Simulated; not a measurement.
Take HgO (space group P3_121, No. 152; a cell from a computed database, its experimental status unchecked; made of chains) as the base.

```
CELL_PARAMETERS angstrom
      3.81051     0.00000     0.00000
     -1.90526     3.30000     0.00000
      0.00000     0.00000     9.01441
ATOMIC_POSITIONS crystal
  Hg 0.20739 0.20739 0.50000
  Hg 0.79261 0.00000 0.83333
  Hg 0.00000 0.79261 0.16667
  O  0.58562 0.58562 0.00000
  O  0.41438 0.00000 0.33333
  O  0.00000 0.41438 0.66667
```

Level of theory: DFT with PBE, PAW potentials and a 420 eV plane-wave cutoff, scalar-relativistic without spin-orbit coupling, earlier PAW set.

For the base:

The gap character comes out as indirect, k = (0, 0, 1/4) in the run's primitive reciprocal basis → Γ and the smallest direct gap is 1.72 eV. The volume per atom comes out as 18.89 Å³ and the band gap is 1.62 eV.

One thing is altered: cell and atoms relaxed at a pressure of 0.7 GPa.

**Question.** What does the calculation give for the gap character, smallest direct gap, volume per atom and band gap after the change?

**Answer.** The gap character becomes indirect, A–L (33 % along) → Γ (base: indirect, k = (0, 0, 1/4) in the run's primitive reciprocal basis → Γ); the smallest direct gap falls by 0.09 eV (1.72 eV → 1.63 eV); the volume per atom shrinks by 0.73 Å³, from 18.89 Å³ to 18.16 Å³; the band gap shrinks by 0.07 eV, from 1.62 eV to 1.55 eV.

With Hg present, leaving out spin-orbit coupling can change the band edges. Load acts through the strain it causes; cell and atoms are relaxed under it. Stability against distortions was not tested. No dispersion term is included, though the crystal is made of layers, chains or molecules, so its spacings can come out too wide.
